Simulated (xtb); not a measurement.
xtb 6.7.1, GFN1-xTB: Mg(MeCp)2 triplet (C[c-]1cccc1.C[c-]1cccc1.[Mg+2]), charge 0, multiplicity 3, 27 atoms. The geometry is a generated start, not checked to be a minimum at this level.

```
Quantity                                                                                                        Value
------------------------  -------------------------------------------------------------------------------------------
method                                                                                                       GFN1-xTB
--acc                                                                                                     1 (default)
--etemp (K)                                                                                             300 (default)
detailed input (--input)  none: ANC optimiser, Lindh (1995) Hessian, microcycle=20, maxdispl=1.0, hlow=0.01 (default)
basis functions                                                                                                    80
valence electrons                                                                                                  64
```

```xyz
27

Mg     0.9001    -0.0619     0.0454
C     -1.9926    -1.9485    -0.3634
C     -0.5913    -1.8685     0.1673
C     -0.2188    -1.4963     1.4731
C      1.1779    -1.6719     1.6079
C      1.6744    -2.1449     0.3697
C      0.5768    -2.2549    -0.5203
H     -2.0659    -2.7362    -1.1128
H     -2.3079    -1.0111    -0.8281
H     -2.6884    -2.1760     0.4439
H     -0.9038    -1.2802     2.2822
H      1.7281    -1.6464     2.5383
H      2.6645    -2.5462     0.2010
H      0.6038    -2.7398    -1.4866
C     -1.7487     2.2079     0.1796
C     -0.3265     1.9345    -0.2148
C      0.1168     1.5069    -1.4800
C      1.5307     1.4836    -1.4751
C      1.9652     1.8891    -0.1897
C      0.8095     2.1573     0.5889
H     -1.7880     3.0236     0.9010
H     -2.2217     1.3345     0.6339
H     -2.3330     2.4938    -0.6946
H     -0.5078     1.3806    -2.3539
H      2.1609     1.3765    -2.3460
H      2.9791     2.1549     0.0769
H      0.8064     2.6396     1.5563
```

Charge 0 and multiplicity 3 are set for this test and not shown to be the ground state. GFN-xTB has no spin term: --uhf 2 sets the occupations alone.

The structure is relaxed from this start with --opt LEVEL for the levels crude, sloppy, loose, lax, normal, tight, vtight, extreme, once each. Up to the end of the extreme run atoms move by at most 2.0 Å along an axis.

Q: What is the loosest level that ends within 20 meV of the extreme run, and how many cycles does it take?

A: lax: 35 cycles against 138, ending 14 meV above.

```csv
level,cycles,energy above the extreme run (meV),gradient norm (eV/Å)
crude,11,87,0.10
sloppy,13,82,0.13
loose,21,39,0.15
lax,35,14,0.048
normal,36,14,0.021
tight,43,14,0.0085
vtight,138,under 0.01,0.0015
extreme,138,—,0.0015
```
